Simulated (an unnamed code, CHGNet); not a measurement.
## TaN (P-6m2, No. 187; start mp-1459; another space group than a measured phase of this formula): properties by level of theory

```json
[
 {"level (code)": "CHGNet 0.3.0 (CHGNet)", "lattice constant a (Å)": "2.937", "lattice parameter c (Å)": "2.922"},
 {"level (code)": "CHGNet-r²SCAN (CHGNet)", "lattice constant a (Å)": "2.942", "lattice parameter c (Å)": "2.888"},
 {"level (code)": "PBEsol (unnamed code)", "lattice constant a (Å)": "___", "lattice parameter c (Å)": "2.871"},
 {"level (code)": "PBE-D3(BJ) (unnamed code)", "lattice constant a (Å)": "___", "lattice parameter c (Å)": "2.881"},
 {"level (code)": "PBE-D4 (unnamed code)", "lattice constant a (Å)": "2.936", "lattice parameter c (Å)": "2.885"},
 {"level (code)": "r²SCAN-D4 (unnamed code)", "lattice constant a (Å)": "___", "lattice parameter c (Å)": "2.880"}
]
```

Task: What belongs in the gaps?

Result: 
- PBEsol (unnamed code), lattice constant a (Å): 2.924
- PBE-D3(BJ) (unnamed code), lattice constant a (Å): 2.929
- r²SCAN-D4 (unnamed code), lattice constant a (Å): 2.932

Caveats: the relaxation could not lower the start's symmetry, so the cell can be a saddle point above a distorted one (CHGNet 0.3.0, CHGNet-r²SCAN, PBEsol, PBE-D3(BJ), PBE-D4, r²SCAN-D4). The unnamed code's density-functional and Hartree–Fock values are scalar-relativistic unless marked +SOC, with PAW data made under PBE.

The computed numbers hold no vibrational or temperature effects.

A start named mp-… is a Materials Project structure, which can be a computed phase never made.
